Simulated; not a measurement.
KNbO3: response to strain

Take KNbO3 in the cubic perovskite structure (space group Pm-3m, No. 221; a = 3.9963 Å) as the base. Axes: x, y, z lie along the cube axes.

Strains are applied to the cell and any free atomic positions relax; under biaxial strain the out-of-plane vector relaxes too.

Calculations: r2SCAN, PAW, 500 eV (scalar-relativistic without spin-orbit coupling), earlier PAW set.

Candidates:
(a) biaxial strain +1.98 %, plane normal [001], relaxed out of plane
(b) strain tensor (xx, yy, zz, yz, xz, xy) = (+2.86, +1.15, −1.99, +1.13, −0.43, +0.83) %
(c) biaxial strain +0.66 %, plane normal [001], relaxed out of plane
(d) isotropic strain +5.32 %

For the base:

- Band gap = 1.95 eV

**Question.** Order them by band gap, highest first.

**Answer.** (c) biaxial strain +0.66 %, plane normal [001], relaxed out of plane (1.91 eV), (a) biaxial strain +1.98 %, plane normal [001], relaxed out of plane (1.83 eV), (b) strain tensor (xx, yy, zz, yz, xz, xy) = (+2.86, +1.15, −1.99, +1.13, −0.43, +0.83) % (1.80 eV), (d) isotropic strain +5.32 % (1.57 eV)

Whether these cells are dynamically stable was not tested. Many cubic perovskites are stable only at high temperature; tilts and polar distortions were not tested. This is not the structure that KNbO3 has at room temperature and ambient pressure.
